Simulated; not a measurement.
Step 17 of a relaxation of a melt-quenched model of amorphous Si$_{24}$O$_{48}$W. It is a model cell: composition and starting density were chosen by hand, and all elements were melted together.

```xyz
73
Lattice="9.7541 -0.5412 0.0611 -0.5412 10.7923 0.0459 0.0611 0.0459 10.5192" Properties=species:S:1:pos:R:3 pbc="T T T"
Si     7.7025     8.3740     2.6489
Si     6.3969     1.2994     0.8161
Si     4.4843     8.0604     6.9522
Si     4.5118     2.8748     7.8544
Si     8.1190     4.1650     5.6732
Si     0.4501    10.0590     9.0523
Si     0.1047     4.9251    10.8489
Si     2.1568     8.8656     0.7782
Si     5.9726     4.0222    10.1719
Si     2.3845     1.6281     8.1411
Si     8.5907     0.5423     2.2045
Si     2.4994    10.3203     3.5529
Si     5.4819     9.6133     4.4747
Si    -0.1223     7.2256     4.4902
Si     4.5870     4.8888     3.0373
Si     5.2878     5.1871     6.1199
Si     9.4255     2.0571     7.2795
Si     1.4972     8.9785     6.2020
Si     5.0226     8.8863     9.9904
Si     3.7882     2.0592     2.0959
Si     6.2588     6.4631     0.8268
Si     1.7830     6.2697     2.3522
Si     7.9534     1.2691     4.8619
Si     2.9265     3.8068    10.4325
O      3.0667     1.1424     3.2356
O      0.9746     9.0632    10.2263
O      8.8485     1.8816     8.8023
O      7.5062     7.3306     1.3960
O      4.5621     3.2644     2.8861
O      6.2897     8.7579     3.3513
O      3.0779     5.4032     2.7586
O      6.9909     0.9533     2.3463
O      2.6130     2.7176     1.1236
O      6.2105     9.8748    10.4054
O      8.6467     7.7140     3.7905
O      0.3302     7.8636     5.9253
O      1.0071     9.7967     7.5292
O      9.2939     1.1871     0.8722
O      5.8342     3.1766     8.7231
O      7.5416     2.8741     4.8273
O      6.5764     3.0129     0.7440
O      3.1132     3.0086     8.9133
O      2.9265     8.2895     6.5304
O      1.6574     4.7419    10.1502
O      8.3664     9.7281     2.0302
O      6.6751     0.2551     4.8551
O      4.0006     9.7906     3.8501
O      3.8821     1.3902     7.4390
O      5.0288     5.3056     4.5374
O      1.7688     0.7300     9.3124
O      6.8718     4.9277     6.4163
O      4.4082     3.8796     6.6174
O      4.7390     1.2139     1.0515
O      0.5211     5.3477     1.8558
O      1.6088     9.9774     4.8951
O      3.5005     9.3682     0.0213
O      1.8809     9.6511     2.1916
O      4.7588     6.4464     6.9816
O      8.6554     1.0067     6.3170
O      5.4459     8.7122     5.8250
O      9.1879     3.5938     6.7901
O      4.8480     8.7304     8.3696
O      5.6656     5.6221     2.0811
O      9.0890     0.9574     3.7178
O      1.2829     7.0587     3.6775
O      4.3968     4.4804    10.4899
O      6.7867     5.4338    10.1756
O      8.9005     5.2413     4.7393
O      8.5981     9.6543     9.1171
O      5.1964     7.4191    10.6483
O      1.2776     2.2360     7.1397
O      2.2143     7.2781     1.1470
W      8.2349     0.4949     9.8991
```

Computed with PBE, scalar-relativistic without spin-orbit coupling (plane waves to 420 eV, PAW). Sampling: the zone centre alone; Fermi-Dirac width 0.02 eV; no spin polarisation.

What forces act on the atoms?


| atom | Fx | Fy | Fz |
|---|---|---|---|
| Si1 | 0.06 | -0.12 | -0.22 |
| Si2 | 0.15 | 0.83 | -0.27 |
| Si3 | -0.04 | 0.08 | -0.08 |
| Si4 | 0.09 | -0.04 | -0.02 |
| Si5 | 0.06 | 0.09 | -0.02 |
| Si6 | -0.35 | 0.00 | 0.16 |
| Si7 | 0.03 | -0.02 | -0.01 |
| Si8 | -0.13 | -0.02 | -0.15 |
| Si9 | 0.07 | -0.13 | 0.00 |
| Si10 | -0.21 | -0.09 | -0.08 |
| Si11 | -0.04 | -0.01 | 0.32 |
| Si12 | -0.16 | -0.05 | 0.11 |
| Si13 | -0.02 | 0.00 | 0.00 |
| Si14 | 0.09 | -0.06 | 0.14 |
| Si15 | 0.00 | -0.11 | 0.03 |
| Si16 | 0.08 | -0.08 | -0.10 |
| Si17 | -0.02 | -0.04 | 0.03 |
| Si18 | -0.20 | 0.11 | -0.02 |
| Si19 | -0.53 | 0.41 | -0.29 |
| Si20 | 0.00 | -0.11 | -0.03 |
| Si21 | 0.23 | -0.18 | -0.10 |
| Si22 | -0.04 | 0.19 | -0.11 |
| Si23 | -0.16 | 0.04 | -0.07 |
| Si24 | 0.01 | 0.06 | -0.06 |
| O25 | 0.08 | -0.07 | -0.05 |
| O26 | 0.18 | -0.02 | 0.13 |
| O27 | 0.10 | 0.22 | -0.42 |
| O28 | 0.13 | 0.11 | 0.29 |
| O29 | 0.06 | 0.08 | -0.07 |
| O30 | 0.06 | 0.05 | -0.01 |
| O31 | 0.02 | -0.17 | -0.08 |
| O32 | 0.15 | -0.20 | -0.14 |
| O33 | 0.07 | 0.14 | -0.13 |
| O34 | 0.73 | 0.04 | -0.48 |
| O35 | -0.01 | -0.01 | -0.16 |
| O36 | 0.04 | -0.04 | -0.05 |
| O37 | 0.21 | -0.06 | -0.11 |
| O38 | -0.17 | -0.05 | -0.01 |
| O39 | -0.12 | 0.15 | 0.14 |
| O40 | 0.05 | 0.00 | 0.08 |
| O41 | -0.08 | -0.15 | -0.08 |
| O42 | -0.08 | 0.07 | 0.15 |
| O43 | 0.01 | -0.08 | 0.10 |
| O44 | -0.01 | -0.09 | 0.02 |
| O45 | -0.13 | 0.03 | 0.28 |
| O46 | 0.11 | 0.05 | 0.03 |
| O47 | -0.01 | 0.04 | -0.08 |
| O48 | -0.02 | 0.06 | 0.02 |
| O49 | -0.04 | 0.17 | 0.15 |
| O50 | 0.28 | 0.00 | -0.12 |
| O51 | 0.04 | -0.09 | -0.13 |
| O52 | 0.00 | -0.07 | 0.03 |
| O53 | -0.19 | 0.04 | 0.39 |
| O54 | 0.01 | -0.02 | -0.04 |
| O55 | 0.04 | 0.03 | -0.01 |
| O56 | 0.00 | -0.06 | 0.19 |
| O57 | 0.15 | 0.07 | -0.06 |
| O58 | 0.02 | 0.03 | 0.01 |
| O59 | 0.08 | 0.06 | 0.05 |
| O60 | -0.01 | 0.02 | -0.09 |
| O61 | -0.10 | 0.00 | -0.05 |
| O62 | -0.01 | -0.06 | 0.03 |
| O63 | -0.11 | -0.08 | 0.18 |
| O64 | 0.14 | 0.01 | -0.03 |
| O65 | -0.10 | -0.02 | 0.00 |
| O66 | -0.05 | -0.11 | -0.03 |
| O67 | 0.00 | -0.08 | -0.04 |
| O68 | -0.10 | -0.08 | 0.10 |
| O69 | -0.08 | 0.22 | -0.06 |
| O70 | -0.02 | -0.06 | 0.21 |
| O71 | 0.06 | 0.07 | 0.11 |
| O72 | -0.02 | -0.03 | 0.17 |
| W73 | -0.36 | -0.81 | 0.56 |
(forces in eV/Å)
